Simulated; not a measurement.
Start of a relaxation of Al-slab on MoSe2 (a run towards one local minimum of the spacing) (MoSe2 trigonal-prismatic (1H); layers strained to one cell):

```xyz
25
Lattice="5.6851 0.0000 0.0000 -2.8425 4.9234 0.0000 0.0000 0.0000 31.2030" Properties=species:S:1:pos:R:3 pbc="T T T"
Se    -0.9475     4.9234     9.0000
Se     1.8950     3.2823     9.0000
Se    -0.9475     1.6411     9.0000
Mo     0.9475     1.6411    10.6700
Mo     0.9475     4.9234    10.6700
Mo    -1.8950     3.2823    10.6700
Se    -0.9475     4.9234    12.3400
Se     1.8950     3.2823    12.3400
Se    -0.9475     1.6411    12.3400
Al     0.0000     0.0000    15.2400
Al    -1.4213     2.4617    15.2400
Al     2.8425     0.0000    15.2400
Al     1.4213     2.4617    15.2400
Al     2.8425     3.2823    17.5609
Al     4.2638     0.8206    17.5609
Al     0.0000     3.2823    17.5609
Al     1.4213     0.8206    17.5609
Al     1.4213     4.1029    19.8819
Al     2.8425     1.6411    19.8819
Al    -1.4213     4.1029    19.8819
Al     0.0000     1.6411    19.8819
Al     0.0000     0.0000    22.2028
Al    -1.4213     2.4617    22.2028
Al     2.8425     0.0000    22.2028
Al     1.4213     2.4617    22.2028
```

Computed with PBE+D3(BJ) (plane waves to 420 eV, PAW). No spin–orbit coupling; the runs are not spin-polarised. Its k-point mesh 9×9×1, Fermi–Dirac width 0.05 eV. A dipole correction is on.

Held fixed: the whole cell; x and y of atoms 18, 19, 20, 21, 22, 23, 24, 25 are held; free forces relaxed under 0.012 eV/Å.

Task: What does it relax into, and how much energy is released?

Result: The energy falls by 0.113 eV, and the end has space group P3, which the start had and the run cannot lower; the largest move of an atom within the cell is 0.158 Å (Al22).

```xyz
25
Lattice="5.6851 0.0000 0.0000 -2.8425 4.9234 0.0000 0.0000 0.0000 31.2030" Properties=species:S:1:pos:R:3 pbc="T T T"
Se    -0.9473     4.9232     9.1302
Se     1.8947     3.2822     9.1302
Se    -0.9474     1.6415     9.1302
Mo     0.9481     1.6413    10.8042
Mo     0.9471     4.9238    10.8042
Mo    -1.8952     3.2817    10.8042
Se    -0.9424     4.9243    12.4936
Se     1.8932     3.2774    12.4936
Se    -0.9508     1.6451    12.4936
Al     0.0000     0.0000    15.2687
Al    -1.4204     2.4574    15.2336
Al     2.8383     0.0014    15.2336
Al     1.4246     2.4647    15.2336
Al     2.8402     3.2784    17.5228
Al     4.2616     0.8245    17.5228
Al     0.0000     3.2823    17.5269
Al     1.4258     0.8205    17.5228
Al     1.4213     4.1029    19.7592
Al     2.8425     1.6411    19.7616
Al    -1.4213     4.1029    19.7592
Al     0.0000     1.6411    19.7592
Al     0.0000     0.0000    22.0449
Al    -1.4213     2.4617    22.0468
Al     2.8425     0.0000    22.0468
Al     1.4213     2.4617    22.0468
```
